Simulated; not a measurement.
Ga on the Si site in alpha quartz: one set of geometries, relaxed with PBE, evaluated (PAW, plane waves to 420 eV, 500 eV under r2SCAN) with PBE, r2SCAN.

Set-up: 72-site cell; 2×2×2 Γ-centred k-points; start: the Si site; charged states image-corrected; the neutral cell (1 μB in all) was relaxed with PBE to a hole spread over several atoms, as semilocal functionals tend to give, and not to one localised on a single oxygen, so its energy and the level hold for the spread hole only; energies good to tenths of an eV; flagged in the runs: a doubtful potential alignment, a host whose relaxation on this sampling wasn't shown to rest, a strain field that reaches the edge of the cell.

```
quantity                                                       PBE      r2SCAN
------------------------------------------------------------  ----  ----------
host gap (eV)                                                 5.68  (withheld)
ε(0/−1) above the VBM (eV)                                    0.70  (withheld)
neutral formation energy against alpha gallium, silicon (eV)  5.70  (withheld)
largest moment on one atom at charge 0 (μB)                   0.13  (withheld)
```

### Question
Given the lower rungs, what does r2SCAN give?

### Answer

- host gap (eV), r2SCAN: 6.32
- ε(0/−1) above the VBM (eV), r2SCAN: 0.76
- neutral formation energy against alpha gallium, silicon (eV), r2SCAN: 6.10
- largest moment on one atom at charge 0 (μB), r2SCAN: 0.14

The program is an electronic-structure code.
